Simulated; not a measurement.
The reference is ZrN in the rock salt structure (space group Fm-3m, No. 225; a = 4.595 Å; relaxed with 0.1 eV smearing). Axes: x, y, z lie along the cube axes.

(Cell as relaxed with PBE.)

Levels (PAW): PBE (420 eV, no SOC); PBEsol (420 eV, scalar-relativistic without spin-orbit coupling).

Each level relaxes its own structure.

```json
[
 {"base": "volume per atom", "PBE": "12.13 Å³", "PBEsol": "11.79 Å³"},
 {"base": "lattice parameter a", "PBE": "4.595 Å", "PBEsol": "4.553 Å"},
 {"base": "band gap", "PBE": "zero", "PBEsol": "zero"}
]
```

The change: the cell is compressed by 5.89 % along x with no lateral relaxation, atoms relaxed at fixed cell.

```json
[
 {"quantity": "energy relative to the base (free energy F)", "PBE": "+88 meV/atom", "PBEsol": "?"},
 {"quantity": "shortest interatomic distance", "PBE": "2.162 Å", "PBEsol": "?"},
 {"quantity": "stress (xx, yy, zz, yz, xz, xy; compression positive)", "PBE": "(44.5, 7.4, 7.4, 0.0, 0.0, 0.0) GPa", "PBEsol": "?"}
]
```

Q: Predict the PBEsol column.

A: 
- energy relative to the base (free energy F), PBEsol: +95 meV/atom
- shortest interatomic distance, PBEsol: 2.142 Å
- stress (xx, yy, zz, yz, xz, xy; compression positive), PBEsol: (48.9, 7.5, 7.5, 0.0, 0.0, 0.0) GPa

PBE's energy relative to the base lies 6.2 meV/atom below PBEsol's; PBE's shortest interatomic distance lies 0.020 Å above PBEsol's (0.9 %). Neither level is exact; PBEsol is the comparison here, not a measurement.

The cells carry an imposed strain or load. Stability against distortions was not tested. The final runs are not spin-polarised. An odd electron count without spin: ZrN.
